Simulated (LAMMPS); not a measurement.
MD of Cu (fcc) at zero pressure, 2048 atoms, as a crystal; each row is its own run.

Level of theory: classical MD, pair style meam, file library.meam (library.meam-Cu); code LAMMPS.

```
T (K)  enthalpy (eV/atom)
-----  ------------------
200               -3.4893
610               -3.4029
810               -3.3597
1020              -3.3126
1220              -3.2616
1430              -3.1996
```

**Question.** Fit a straight line, y = a + b x, to these rows (x is the first column, y the second) and predict the run at x = 300.

**Answer.** Least squares gives a = -3.5428 and b = 0.0002327. At x = 300 the fit predicts -3.4730 eV/atom. The run itself gave -3.4673 ± 0.0001 eV/atom, so the fit is 5.7 meV/atom low.

Caution: the potential MEAM library.meam-Cu is a first-neighbour MEAM set with a 4 Å cutoff, used here without a parameter file and away from the static properties it was fitted to.

Caution (row 1430): this crystal lies over the melting point of about 1350 K that MEAM library.meam-Cu gives, so it is superheated.
